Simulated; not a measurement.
We look at the surface energy of the Au(111) slab, the mean of its two faces. Reaction: 6 Au (fcc) → cell A.

A: a slab of Au (fcc, Fm-3m) cut along (111), 6 atoms, hexagonal cell of 2.94 Å (7.5 Å²), symmetry P-3m1, 12.0 Å thick under 16 Å of vacuum, in-plane vectors held at the crystal's; planes from bottom to top: Au × 6; all atoms within 0.5 Å of the crystal's sites, so no reconstruction; spin state with PBE: run without spin.

The program with PAW potentials; structures come from PBE relaxations, nuclei static, no net charge. The program runs with its PAW set soft_1. Other levels take these structures. The lattices are those relaxed with PBE, so at other levels the solids can be strained, which adds to the spread. No level here includes a dispersion term: those computed with PBE (D3(BJ)) and r2SCAN (D4) are taken off, and the others were run without one. Spin-orbit coupling is left out.

Measured surface energy, not of this face alone: 1.50 J/m² (liquid surface tension extrapolated to 0 K by a phenomenological method; average over faces; as tabulated in Patra and co-workers, 2017, arXiv:1702.08515). It is no value for one ideal face, so it sets the scale and ranks no level.

Question: What do the levels (PBE, LDA, PBEsol, RPBE, r2SCAN) give beside the measured value?

Answer: 
| Method | computed (J/m²) | computed less measured |
|---|---|---|
| PBE | 0.72 | -0.78 |
| LDA | 1.22 | -0.28 |
| PBEsol | 1.05 | -0.45 |
| RPBE | 0.49 | -1.01 |
| r2SCAN | 0.91 | -0.59 |

The levels span 0.73 J/m², from RPBE (0.49) to LDA (1.22).
